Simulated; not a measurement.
The reference is MoSe$_{2}$ in the 2H-MoS2 type structure (space group P6_3/mmc, No. 194; a = 3.2278 Å, c = 12.3469 Å; layered, stacked along the Cartesian z axis).

Modification: the layers are restacked (one layer a cell, next layer not shifted, start P-6m2; a/√3 is a third of the long diagonal of a hexagonal layer's cell, and shifts in brackets are in units of the in-plane vectors) and relaxed.

Levels (PAW): PBEsol-D3(BJ) (420 eV, no SOC); r2SCAN (500 eV, no SOC); HSE06 (420 eV, spin-orbit coupling left out).

At the geometry relaxed with PBEsol-D3(BJ), these levels gave the following band gaps, in shuffled order: (a) 1.61 eV, (b) 1.05 eV, (c) 1.20 eV.

Match each gap to its level.

(a) HSE06; (b) PBEsol-D3(BJ); (c) r2SCAN.

Single points use the geometry relaxed with PBEsol-D3(BJ). HSE06 was sampled on its mesh, a few special points and the semilocal edge points, so its gap is an upper bound. No phonon test of stability was made.
